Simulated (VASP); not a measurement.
**Mg2Si: stress against strain**

Mg2Si (antifluorite, Fm-3m, 20.348 Å³/atom and stress up to 0.01 GPa in the relaxed cell, cube axes along x, y and z) under a strain ε along a cube axis (axis z), the other axes held. LDA in VASP (plane waves, PAW), 480 eV, 8×8×8 Γ-centred mesh, Gaussian smearing 0.05 eV; ions are relaxed, or left where forces stay under 0.02 eV/Å, within the symmetry of each cell. Stress is positive for a compressed cell.

Here s stands for strain and y for stress zz.

| strain (%) | stress zz (GPa) |
|---|---|
| -3.00 | ? |
| -1.50 | 1.90 |
| -1.00 | 1.26 |
| -0.50 | 0.62 |
| 0.00 | -0.01 |
| 0.50 | -0.63 |
| 1.00 | -1.24 |
| 1.50 | -1.83 |

Taking a straight line for y over the 7 complete rows: Means: s 0, y 0.010. About the means, the sum of products is -8.7200 and the sum of squares of s is 7.0000; the slope is their ratio. Least squares gives y = 0.010 - 1.2457·s. Residuals (row less fit): 0.021, 0.004, -0.013, -0.020, -0.017, -0.004, 0.029; standard error 0.021 (degrees of freedom: 5). The slope gives the elastic constant C11 = 124.6 ± 0.8 GPa (± standard error of the fit, which holds the terms cut off).

**Question.** Estimate the missing y (s = -3.00); what did the run itself give?

**Answer.** y = 0.010 - 1.2457 × (-3.0) = 3.747 GPa. The calculation gives 3.94 GPa, 0.193 GPa above the prediction (3.3 % of the range of y in the table). The row lies outside the fitted rows, so this is an extrapolation. From the scatter of the fitted rows alone, a prediction at this place has a standard error of 0.032 GPa, so the miss is 6.0 times that.

A polynomial of degree 2 through the 12 other runs of the series gives 3.93 there, so most of the miss is curvature that the fit leaves out. This level leaves no gap over 0.05 eV at strain -3.00, -1.50, -1.00 %. Rows are the converged runs of the series near zero and its far end, less any whose ions stayed unrelaxed beside relaxed ones; series whose fitted rows scatter by over a few per cent of the range, as at a crossing or softening among them, aren't shown in this form. Most that stay on the fit to the last digits aren't either.
